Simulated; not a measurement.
## Harmonic thermodynamics of InSb in the zinc blende structure

Per mole of formula units at the relaxed static volume; finite displacements on a 6×6×6 mesh, PBE functional, plane-wave PAW, k mesh 12×12×12, fermi-dirac smearing of 0.03 eV; sums on an interpolated 12×12×12 mesh. At this level the gap is small or closed, and a narrow smearing was used. Dynamical quadrupoles are not included in the interpolation of the phonons between the solved wave vectors. Spin-orbit coupling is not included. Zero-point energy 3.91 kJ/mol.

```tsv
T (K)	F_vib (kJ/mol)	S (J/mol/K)	C_V (J/mol/K)
100	2.04	41.2	39.7
150	-0.47	58.4	44.8
200	___	___	___
250	-7.59	82.2	47.9
300	-11.93	91.0	48.5
400	-21.76	105.1	49.1
600	-44.91	125.1	49.5
800	-71.41	139.3	49.7
1000	-100.43	150.4	49.7
```

Problem. What belongs in the gaps?

Solution. 
- 200, F_vib (kJ/mol): -3.73
- 200, S (J/mol/K): 71.6
- 200, C_V (J/mol/K): 46.9

Whether this phase is the stable one at each condition was not tested.
